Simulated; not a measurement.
# Cu3Pt (Pm-3m, No. 221)

Level of theory: PBE (PAW).

Numerical settings: plane-wave cutoff 500 eV, no spin polarisation, scalar-relativistic PAW data made under PBE.

Cell (relaxed at this level):

```cif
data_Cu3Pt
_chemical_formula_sum 'Cu3 Pt1'
_space_group_name_H-M_alt 'P 1'
_space_group_IT_number 1
_cell_length_a 3.72721
_cell_length_b 3.72721
_cell_length_c 3.72721
_cell_angle_alpha 90.000
_cell_angle_beta 90.000
_cell_angle_gamma 90.000
loop_
_space_group_symop_operation_xyz
  'x, y, z'
loop_
_atom_site_label
_atom_site_type_symbol
_atom_site_fract_x
_atom_site_fract_y
_atom_site_fract_z
_atom_site_occupancy
Cu1 Cu 0.00000 0.50000 0.50000 1
Cu2 Cu 0.50000 0.00000 0.50000 1
Cu3 Cu 0.50000 0.50000 0.00000 1
Pt1 Pt 0.00000 0.00000 0.00000 1
```

For Cu3Pt (Pm-3m, No. 221), the volume per atom is 12.94 Å³/atom and the equilibrium lattice constant a is 3.727 Å.

Spin–orbit coupling is not included.
